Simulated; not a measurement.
A stack in vacuum: 3 layers of PbI2, started at antiparallel, shifted by (1/3,2/3) (PbI2 octahedral (1T); facing atoms over hollows or bridges).

The numbers are results of PBE+D3(BJ) (plane waves to 420 eV, PAW), not measurements. Scalar-relativistic, without spin–orbit coupling; with elements this heavy it can move edges by tenths of an eV. Its k-point mesh 9×9×1, Fermi–Dirac width 0.01 eV. A dipole correction is on.

Predict its spacing and gap.


| Quantity | Result |
|---|---|
| gap between facing atomic planes | 3.24, 3.24 Å |
| step of the vacuum level across the stack (top less bottom) | 0.00 eV |
| PBE gap over the mesh and listed points off it | 2.35 eV, direct |
| valence and conduction edges under the vacuum level of the lower face | 6.17 and 3.81 eV |
